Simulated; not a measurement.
Start from a 16-atom supercell of InCuS$_{2}$ in the chalcopyrite structure (space group I-42d, No. 122; a = 5.483 Å, c = 11.044 Å) at its relaxed geometry.

Computed with Kohn–Sham DFT with the PBEsol functional, run with PAW and 420 eV plane waves, without spin-orbit coupling.

For the base:

- Pressure = 0.0 GPa

Perturbation: one S atom is replaced by O, atoms relaxed at fixed cell, starting from a slightly rattled geometry.

**Question.** How does this affect the shift of the substituted atom off its lattice site?

**Answer.** The shift of the substituted atom off its lattice site amounts to 0.47 Å.

**Question.** Predict the new pressure.

**Answer.** The pressure goes from zero to -1.9 GPa.

In so small a cell the defect repeats every few ångströms: this is an ordered compound, not a dilute defect. No Hubbard U is applied and the magnetic state is the run's own (In4Cu4S7O not spin-polarised); small cells can't hold the antiferromagnetic order that many such compounds have, so gaps and moments can be off. The final runs are not spin-polarised. Gaps under 0.05 eV, about the width of the smearing, are given as zero. The defect cell is not spin-polarised.
